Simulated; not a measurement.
Base system: LaN in the rock salt structure (space group Fm-3m, No. 225; a = 5.2495 Å; a model cell; relaxed with 0.1 eV smearing). Axes: x, y, z lie along the cube axes.

Method: PBEsol (PAW, no spin-orbit coupling).

Strains are applied to the cell and any free atomic positions relax; under biaxial strain the out-of-plane vector relaxes too; under stress the whole cell relaxes.

One change was made to it. Results:

The energy increases by 28 meV/atom; the band gap stays zero; the volume per atom grows by 0.55 Å³ (18.08 Å³ → 18.63 Å³).

Task: Which of these changes matches the shifts?
A. isotropic strain −2.84 %
B. biaxial strain −0.30 %, plane normal [110], relaxed out of plane
C. uniaxial stress, 8 GPa tension along x
D. uniaxial stress, 5 GPa compression along z

Result: C, uniaxial stress, 8 GPa tension along x. For comparison, the energy relative to the base in the other runs: isotropic strain −2.84 % gives +57 meV/atom; uniaxial stress, 5 GPa compression along z gives +7.3 meV/atom; biaxial strain −0.30 %, plane normal [110], relaxed out of plane gives +0.2 meV/atom.

Stability under load was not tested beyond the relaxation. The base started in P3_121 and relaxed to Fm-3m at this level. The final runs are not spin-polarised. A zero or small gap of LaN can be the functional's error rather than a property of the material.
